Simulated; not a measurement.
Data:

```
CELL_PARAMETERS angstrom
      2.45727     0.00000     0.00000
     -1.22864     2.12806     0.00000
      0.00000     0.00000     3.96861
ATOMIC_POSITIONS crystal
  Co 0.66667 0.33333 0.25000
  Co 0.33333 0.66667 0.75000
```

Spin-polarised, with starting moments of sign Co+ Co+.

Calculations: plane-wave PAW DFT at the PBEsol level (unnamed code 420 eV), without spin-orbit coupling. Settings: 22×22×12 k-points, 0.05 eV Fermi–Dirac smearing.

Q: Predict the largest site moment, band gap and space group.

A: Largest site moment: 1.6 μB
Band gap: zero
Space group (of the atoms, moments ignored): P6_3/mmc (No. 194)

Magnetic state unchecked against other starts. Relaxations keep the symmetry of their start, so a distortion to a lower symmetry or another phase is not found.
